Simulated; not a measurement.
**(ZnO)11/(CdO)1 (0001) superlattice on CdO, relaxed from wurtzite to flat layers**

A (0001) superlattice of 11 layers of ZnO and 1 of CdO (both started in the wurtzite type, which need not be the stable form of CdO), in-plane lattice that of wurtzite CdO; the cell holds Zn11O12Cd1. Under this large in-plane stretch the layers relaxed flat, with metal and O atoms in one plane as in hexagonal BN (space group P-6m2), so the relaxed cell below is no longer wurtzite, and the gap is that of the flat layers.

The numbers are results of PBE (plane waves to 420 eV, PAW), not measurements. Scalar-relativistic, without spin–orbit coupling; PBE gaps are too small against experiment. Its k-point mesh 12×12×1, Fermi–Dirac width 0.01 eV.

```
Item                                                                                      Value
----------------------------------------------------------------------  -----------------------
period                                                                                  25.94 Å
in-plane lattice vector                                                                 3.670 Å
strain of bulk ZnO held on this lattice, in plane and along the normal  +11.91 %, then -20.01 %
PBE gap of the superlattice over the mesh and listed points off it                      0.34 eV
```

```
CELL_PARAMETERS angstrom
      3.66995     0.00000     0.00000
     -1.83498     3.17827     0.00000
      0.00000     0.00000    25.94056
ATOMIC_POSITIONS crystal
  Zn 0.33333 0.66667 0.99070
  O  0.33333 0.66667 0.07271
  Zn 0.66667 0.33333 0.07298
  O  0.66667 0.33333 0.15445
  Zn 0.33333 0.66667 0.15438
  O  0.33333 0.66667 0.23602
  Zn 0.66667 0.33333 0.23605
  O  0.66667 0.33333 0.31765
  Zn 0.33333 0.66667 0.31762
  O  0.33333 0.66667 0.39926
  Zn 0.66667 0.33333 0.39921
  O  0.66667 0.33333 0.48087
  Zn 0.33333 0.66667 0.48082
  O  0.33333 0.66667 0.56250
  Zn 0.66667 0.33333 0.56243
  O  0.66667 0.33333 0.64406
  Zn 0.33333 0.66667 0.64412
  O  0.33333 0.66667 0.72579
  Zn 0.66667 0.33333 0.72556
  O  0.66667 0.33333 0.80666
  Zn 0.33333 0.66667 0.80778
  O  0.33333 0.66667 0.89935
  Cd 0.66667 0.33333 0.89926
  O  0.66667 0.33333 0.99186
```
